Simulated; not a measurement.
Start of a relaxation of (Ti,Al)(N,C) alloy cell Al5Ti3C3N5 (rock salt start), prepared with a machine-learned potential:

```xyz
16
Lattice="0.0000 4.2114 4.2114 4.2425 -0.0219 4.2332 4.2212 4.2120 -0.0006" Properties=species:S:1:pos:R:3 pbc="T T T"
Al     0.0336    -0.0321     0.0321
Al     2.1171     2.0857     0.0001
Ti     2.1790    -0.0170     2.1480
Al     4.2436     2.1088     2.1025
Al     0.0252     2.0909     2.1204
Al     2.1171     4.2113     2.1257
Ti     2.1790     2.0633     4.2284
Ti     4.2578     4.1744     4.2483
N      2.0967     2.1213     2.0901
N      4.1691     4.2095     2.0682
C      4.2291     2.0955     4.2240
C      6.3385     4.1924     4.2303
N      2.0646     4.2613     4.1614
N      4.1691     6.3546     4.2132
C      4.2291     4.1987     6.3273
N      6.3335     6.2904     6.3437
```

Level of theory: r2SCAN (plane waves to 500 eV, PAW). No spin–orbit coupling; the runs are not spin-polarised. Its k-point mesh 6×6×6, Fermi–Dirac width 0.05 eV.

Held fixed: nothing of the cell; free forces relaxed under 0.03 eV/Å.

### Question
What does it relax into, and how much energy is released?

### Answer
The energy falls by 0.205 eV, and the end has space group Cm, which the start had and the run cannot lower.

```xyz
16
Lattice="0.0000 4.1900 4.1900 4.1871 0.0111 4.1789 4.2017 4.1937 -0.0036" Properties=species:S:1:pos:R:3 pbc="T T T"
Al     0.0027    -0.0077     0.0077
Al     2.0955     2.0848    -0.0097
Ti     2.1814     0.0000     2.1246
Al     4.1871     2.1297     2.0603
Al     0.0040     2.0736     2.1165
Al     2.0955     4.1998     2.1053
Ti     2.1814     2.0655     4.1901
Ti     4.2398     4.1455     4.2345
N      2.0758     2.1111     2.0789
N      4.1370     4.1954     2.0443
C      4.1869     2.1029     4.1748
C      6.2817     4.2188     4.1613
N      2.0625     4.2263     4.1538
N      4.1370     6.3358     4.1847
C      4.1869     4.2053     6.2772
N      6.2776     6.2820     6.2881
```
